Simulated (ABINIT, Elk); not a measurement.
An Elk input for a self-consistent single point of Os (P-1, 2 atoms in the cell) (DFT, LDA (PW92), all-electron FP-LAPW, Elk's shipped species files, default APW+lo basis):

```
tasks
  0

rmtscf
  0.84

swidth
  0.00367493

maxscl
  100

scale
  1.889726125

avec
    2.7461298025    0.0000000458    0.0000000000
   -1.3730649409    2.3782181481    0.0000000000
    0.0000000000    0.0000000000    4.3263100000

sppath
  './'

atoms
  1
  'Os.in'
  2
  0.3278940000  0.6602870000  0.2534070000    0.0 0.0 0.0
  0.6721060000  0.3397130000  0.7465930000    0.0 0.0 0.0

ngridk
  9 9 5
```

Translate this input to ABINIT.

This is the input that was run; spellings and numerical settings could be chosen otherwise.

```
# Os, JTH v2.0 LDA PAW
pp_dirpath "./"
pseudos "Os.LDA_PW-JTH.xml"
acell 3*1.0
rprim
         5.1894336026   -0.0000000000    0.0000000000
        -2.5947168013    4.4941806847    0.0000000000
         0.0000000000    0.0000000000    8.1755410302
natom 2
ntypat 1
znucl 76
typat 1 1
xcart
        -0.0116736309    2.9674490817    2.0717393258
         2.6063904322    1.5267316029    6.1038017044
ecut 40 Ry
pawecutdg 80 Ry
pawovlp -1
pawxcdev 0
occopt 3
tsmear 0.1 eV
nband 13
kptopt 1
ngkpt 9 9 5
nshiftk 1
shiftk 0 0 0
nstep 80
tolvrs 1.0e-11
prtwf 0
prtden 0
prtvol 1
enunit 2
```

Basis settings and potentials, where a program has them, do not carry over. This input uses DFT, LDA (PW92), plane waves, PAW (JTH v2.0 LDA PAW). LDA parametrisations can differ slightly between programs.

The starting cell comes from a database of computed structures (which also holds hypothetical and non-ambient phases and stackings), without a prior relaxation at this level. Its atoms were displaced at random from the sites of space group no. 194.
